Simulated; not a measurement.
An input (PBE, no spin-orbit coupling):

Input:
```yaml
crystal:
  lattice:
    - [0, 2.6148445227, 2.6017703001]
    - [2.6148445227, 0, 2.6017703001]
    - [2.6148445227, 2.6148445227, 0]
  atoms:
    - { symbol: Mg, position: [0, 0, 0] }
    - { symbol: S, position: [0.5, 0.5, 0.5] }
basis: { ecutwfc: 420, ecutrho_ratio: 4, xc_grid: 2, fft_grid_basis: typed }
kpoints: { mp_grid: { grid: [11, 11, 11] } }
hamiltonian:
  xc: pbe
  dispersion: none
  pseudopotentials: { kind: paw }
scf: { occupations: { method: fermi_dirac, width: 0.05 }, convergence: { dr2_threshold: 0.0000000002 } }
relax: { f_tol: 0.005, max_steps: 50 }
output: { forces: true, stress: true }
checkpoint: { write: state.ck, write_every: 1000 }
```

Question: Which symmetry and how many k-points will the program report, and about how many plane waves at Γ?

Answer: Space group I4/mmm (ITA 139) with 16 operations, k-points 126 of 1331, and 725 plane waves at Γ.

Question: And the final pressure?

Answer: 0.38 GPa (compression positive).

The cells carry an imposed strain or load. Stability against distortions was not tested. The cell was made from MgS in the rock salt structure (space group Fm-3m, No. 225) by this change: uniaxial strain ε_zz = −0.50 %.
